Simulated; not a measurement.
This concerns the surface energy of the Ag(111) slab, the mean of its two faces. Reaction: 9 Ag (fcc) → cell A.

A: a slab of Ag (fcc, Fm-3m) cut along (111), 9 atoms, hexagonal cell of 2.93 Å (7.5 Å²), symmetry P-3m1, 19.1 Å thick under 16 Å of vacuum, in-plane vectors held at the crystal's; planes from bottom to top: Ag × 9; all atoms within 0.5 Å of the crystal's sites, so no reconstruction; spin state with PBE: run without spin.

Method: PAW, neutral cells at 0 K with nuclei at rest, on structures from PBE. The program runs with its PAW set soft_1. Other levels take these structures. The lattices are those relaxed with PBE, so at other levels the solids can be strained, which can shift their values. No value here includes a dispersion term.

Measured surface energy, not of this face alone: 1.25 J/m² (liquid surface tension extrapolated to 0 K by a phenomenological method; average over faces; as tabulated in Patra and co-workers, 2017, arXiv:1702.08515). It is no value for one ideal face, so it sets the scale and ranks no level.

**Question.** What do the levels (PBE, LDA, PBEsol, RPBE, r2SCAN) give beside the measured value?

**Answer.** 
| Functional | computed (J/m²) | computed less measured |
|---|---|---|
| PBE | 0.76 | -0.49 |
| LDA | 1.15 | -0.10 |
| PBEsol | 1.01 | -0.24 |
| RPBE | 0.57 | -0.68 |
| r2SCAN | 0.93 | -0.32 |

The levels span 0.58 J/m², from RPBE (0.57) to LDA (1.15).
